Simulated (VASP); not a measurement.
# ZrC: energy against strain

ZrC (rock salt, Fm-3m, 13.069 Å³/atom and stress up to 0.18 GPa in the relaxed cell, cube axes along x, y and z) under a strain ε along a cube axis (axis z), the other axes held. PBE in VASP (plane waves, PAW), 600 eV, 16×16×16 Γ-centred mesh, Methfessel-Paxton smearing 0.10 eV; ions are relaxed, or left where forces stay under 0.02 eV/Å, within the symmetry of each cell.

Here s stands for strain and y for E less E0.

```csv
strain (%),E less E0 (meV/atom)
-3.00,?
-1.50,4.28
-1.00,1.85
-0.50,0.44
0.00,0.00
0.50,0.46
1.00,1.78
1.50,3.90
```

Question: Using a parabola, estimate the missing y at s = -3.00 from the other rows, showing the fit.

Answer: Least squares gives y = -0.003 - 0.0900·s + 1.8190·s². Residuals (row less fit): 0.055, -0.056, -0.057, 0.003, 0.053, 0.054, -0.055; standard error 0.067 (degrees of freedom: 4). Twice the quadratic coefficient over the volume, 2 × 1.8190 meV × 10⁴ × 0.1602 / 13.069 Å³, is the elastic constant C11 = about 450 GPa. At the withheld row, y = -0.003 - 0.0900 × (-3.0) + 1.8190 × (-3.0)² = 16.638 meV/atom. The calculation gives 18.43 meV/atom, 1.792 meV/atom above the prediction (9.7 % of the range of y in the table). The row lies outside the fitted rows, so this is an extrapolation. From the scatter of the fitted rows alone, a prediction at this place has a standard error of 0.258 meV/atom, so the miss is 6.9 times that.

A polynomial of degree 3 through the 12 other runs of the series gives 18.29 there, so most of the miss is curvature that the fit leaves out. In a metal these values are sensitive to mesh and smearing; energies are taken to zero smearing, stresses follow the free energy. The runs aren't spin-polarised. Rows are the converged runs of the series near zero and its far end, less any whose ions stayed unrelaxed beside relaxed ones; series whose fitted rows scatter by over a few per cent of the range, as at a crossing or softening among them, aren't shown in this form. Most that stay on the fit to the last digits aren't either.
